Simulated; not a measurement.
The parent structure is Nb in the bcc (W type) structure (space group Im-3m, No. 229; a = 3.310 Å). Axes: x, y, z lie along the cube axes.

The values are results of PBE (PAW, scalar-relativistic without spin-orbit coupling), not measurements.

For the base:

The volume per atom is 18.13 Å³ and the pressure is 0.0 GPa.

Perturbation: tensile biaxial strain of 3.81 % in the plane normal to [001], as in epitaxy on a mismatched substrate; the out-of-plane cell vector and the atoms relax.

Estimate the effect on the energy relative to the base, volume per atom and pressure.

The energy increases by 31 meV/atom; the volume per atom increases by 0.55 Å³, from 18.13 Å³ to 18.68 Å³; the pressure (mean of the normal stresses, compression positive) goes from zero to -4.4 GPa.

Without a gap, meshes like the base's 20×20×20 leave anisotropic stresses uncertain by several tenths of a GPa, and small strain energies with them. No phonon test of stability was made. All final runs are without spin polarisation.
